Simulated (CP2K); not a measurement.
# Short convergence ladders for the (001) slab of Tl (cut from a parent of space group no. 194; 2 atoms in the cell)

```
Tl
1.0
    3.44962     0.00000     0.00000
   -1.72481     2.98746     0.00000
    0.00000     0.00000    16.75169
Tl
2
Cartesian
  1.72481   0.99582   9.75170
  0.00000   1.99164   7.00000
```

Base method: PBE, GPW, DZVP-MOLOPT-SR-GTH basis, GTH-PBE potentials (GTH_POTENTIALS) in CP2K.

Base settings: CUTOFF = 500 Ry; REL_CUTOFF = 50 Ry; SMEAR/METHOD = GAUSSIAN; SIGMA = 0.1 eV; KPOINTS/SCHEME = MONKHORST-PACK 5 5 1; XC_FUNCTIONAL = PBE; Tl/BASIS_SET = DZVP-MOLOPT-SR-GTH; Tl/POTENTIAL = GTH-PBE-q13; METHOD = GPW; EPS_DEFAULT = 1e-10.

Core times come from one kind of shared machine, to one figure; runs under 30 s give none.

**The vacuum**

The mesh stays at the base's, so the ladder's end is converged at best in this setting alone.

Only quantities that move along the ladder and can be compared are tabulated; forces are left out, as grid noise moves with the cell. At the smallest vacuums the slabs nearly touch, as in the bulk metal, and the single k-point across them misses the dispersion along that axis. Those rows therefore carry a mesh error, and their signs don't tell whether the slabs attract or repel.

| vacuum between outermost atoms (Å) | free energy less the last step's (meV/atom) |
|---|---|
| 3.0 | 124.22 |
| 4.0 | -19.45 |
| 5.0 | -57.90 |
| 6.0 | -37.23 |
| 7.0 | -16.25 |
| 8.0 | -5.13 |
| 10.0 | -0.18 |
| 12.0 | 0.01 |
| 14.0 | 0.00 |
| 17.0 | 0.01 |
| 20.0 | 0.02 |
| 25.0 | 0.01 |
| 30.0 | 0.00 |

Smallest vacuum between outermost atoms (Å) that holds the free energy within 1 meV/atom of the last step, with all finer ones: 10.0; the step before is off by 5.1 meV/atom.

**The k-point mesh**

Moved along: GAMMA_CENTERED.

Only quantities that move along the ladder and can be compared are tabulated.

| KPOINTS/SCHEME | free energy less the last step's (meV/atom) | largest difference of a force vector from the last step's (eV/Å) |
|---|---|---|
| MONKHORST-PACK 2 2 1 | -311.91 | 0.636 |
| MONKHORST-PACK 3 3 1 | 558.75 | 1.172 |
| MONKHORST-PACK 4 4 1 | 48.22 | 0.063 |
| MONKHORST-PACK 5 5 1 | -66.64 | 0.162 |
| MONKHORST-PACK 6 6 1 | 37.92 | 0.297 |
| MONKHORST-PACK 7 7 1 | 45.77 | 0.032 |
| MONKHORST-PACK 8 8 1 | 9.94 | 0.067 |
| MONKHORST-PACK 9 9 1 | -5.65 | 0.036 |
| MONKHORST-PACK 11 11 1 | 4.84 | 0.063 |
| MONKHORST-PACK 13 13 1 | 5.05 | 0.036 |
| MONKHORST-PACK 15 15 1 | -0.50 | 0.000 |
| MONKHORST-PACK 18 18 1 | -1.83 | 0.012 |
| MONKHORST-PACK 21 21 1 | -0.92 | 0.002 |
| MONKHORST-PACK 24 24 1 | -0.22 | 0.001 |
| MONKHORST-PACK 28 28 1 | 0.00 | 0.000 |

Coarsest KPOINTS/SCHEME that holds the forces within 0.01 eV/Å of the last step, with all finer ones: MONKHORST-PACK 21 21 1; the step before is off by 0.012 eV/Å.

Coarsest KPOINTS/SCHEME that holds the free energy within 1 meV/atom of the last step, with all finer ones: MONKHORST-PACK 21 21 1; the step before is off by 1.8 meV/atom.

Two neighbours can agree and both be off: MONKHORST-PACK 11 11 1 and MONKHORST-PACK 13 13 1 differ by 0.21 meV/atom in the free energy, yet lie about 5 meV/atom from the last step.

**The cutoff of the density grid**

The mesh stays at the base's, so the ladder's end is converged at best in this setting alone.

Only quantities that move along the ladder and can be compared are tabulated.

| CUTOFF | largest difference of a force vector from the last step's (eV/Å) | core time / last (rough) |
|---|---|---|
| 250 Ry | 0.010 | – |
| 300 Ry | 0.002 | – |
| 350 Ry | 0.002 | – |
| 420 Ry | 0.000 | 0.4 |
| 500 Ry | 0.000 | – |
| 600 Ry | 0.000 | 0.7 |
| 750 Ry | 0.000 | 0.6 |
| 1000 Ry | 0.000 | 1 |

Coarsest CUTOFF that holds the forces within 0.005 eV/Å of the last step, with all finer ones: 300 Ry; the step before is off by 0.010 eV/Å.

On the base run: the starting cell has typed, rounded lattice constants, without a prior relaxation at this level. The slab is cut from that crystal, and its faces are unrelaxed. Its lattice was rescaled by up to half a per cent. Values carry the incompleteness of an atom-centred basis. Without a gap this mesh is coarse (it stands for a supercell whose shortest in-plane vector is 17 Å).
